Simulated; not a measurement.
A computed series for ZnGeP2: response to strain

The parent structure is ZnGeP$_{2}$ in the chalcopyrite structure (space group I-42d, No. 122; a = 5.4242 Å, c = 10.7095 Å). Axes: x, y, z lie along a, b, c of the conventional cell.

Strains are applied to the cell and any free atomic positions relax; under biaxial strain the out-of-plane vector relaxes too; under stress the whole cell relaxes.

Computed with PBEsol, scalar-relativistic without spin-orbit coupling.

Notes on the quantities. energy relative to the base: free energy F.

| change | electron mass | gap character | energy relative to the base |
|---|---|---|---|
| base | – | indirect, Γ → M–S (33 % along) | 0 meV/atom |
| biaxial strain +4.00 %, plane normal [001], relaxed out of plane | 1.3 mₑ along k, 0.23 mₑ across (off the special points) | indirect, Γ → Γ–M (40 % along) | … |
| uniaxial strain ε_xx = −3.01 % | 0.79 mₑ along x, 0.25 mₑ across (off the special points) | indirect, Γ → X–F₂ (33 % along) | +7.5 meV/atom |
| uniaxial strain ε_xx = −1.44 % | 0.83 mₑ along x, 0.26 mₑ across (off the special points) | indirect, Γ → X–F₂ (33 % along) | +1.7 meV/atom |
| uniaxial stress, 5 GPa compression along z | 1.2 mₑ along k, 0.23 mₑ across (off the special points) | indirect, Γ → Γ–M (40 % along) | +21 meV/atom |
| uniaxial stress, 3 GPa tension along x | 0.90 mₑ along y, 0.27 mₑ across (off the special points) | indirect, Γ → X–F₂ (33 % along) | +5.6 meV/atom |
| tensor shear ε_xy = +3.60 % | – | direct at Γ | +21 meV/atom |

Problem. Some entries are withheld; estimate them.

Solution. 
- biaxial strain +4.00 %, plane normal [001], relaxed out of plane, energy relative to the base: +24 meV/atom

Masses are band curvatures over ±0.01 Å⁻¹ around the edge. Along k means along the line from Γ to the band edge. Stability under load was not tested beyond the relaxation. Labels are those of the standard path for the cell's own space group.
